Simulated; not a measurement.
Adsorption energy and surface dipole of OH on the (111) surface of silicon (2x2 Si adatom at T4; a constructed slab, bottom: 4 F on 4 bottom sites), one in a cell of 52 Å², started at the site 'top Si #2', worked from the runs' numbers; total energies count from the potentials' own zero.

Calculation: r2SCAN, at the PBE geometry (plane waves to 500 eV, PAW).

Slab: 39 atoms, 13.0 Å thick at the start with caps and adatoms under the adsorbate (thin: gaps and levels are the slab's own); k 3x3x1, smearing 0.01 eV, dipole-corrected; single point; no symmetry held, on the structure that PBE left; spin-polarised, ending with about 1.0 μB a cell; orders that need a larger cell were not tried, no spin-orbit, no U, no dispersion correction. The program's check for a lower electronic state was not made. At the end it is bonded to Si. In PBE it is, or lies within 0.03 eV of, the lowest of the starts that converged; the order may differ at this level.

| quantity | value |
|---|---|
| slab with the adsorbate | -24912.253 eV |
| clean slab, same cell and mesh | -24326.280 eV |
| reference, H2O(g) − ½ H2(g) | -584.419 eV |
| area of the cell | 51.82 Å² |
| change of the step from the bottom to the top vacuum level | -0.166 eV |

### Question
What is the adsorption energy against this reference?

### Answer
E(slab + adsorbate) − E(slab) − E(reference) = -1.55 eV, so in this state the adsorbate is more stable than in the reference, at a coverage of 1.93 a nm².

### Question
What dipole does adsorption add to the slab along the outward normal (Helmholtz relation, ε₀ = 0.005526 e/(V·Å))?

### Answer
p = −ε₀·A·ΔV = 0.047 e·Å = 0.23 D; its positive end points to the vacuum, which lowers the vacuum level.
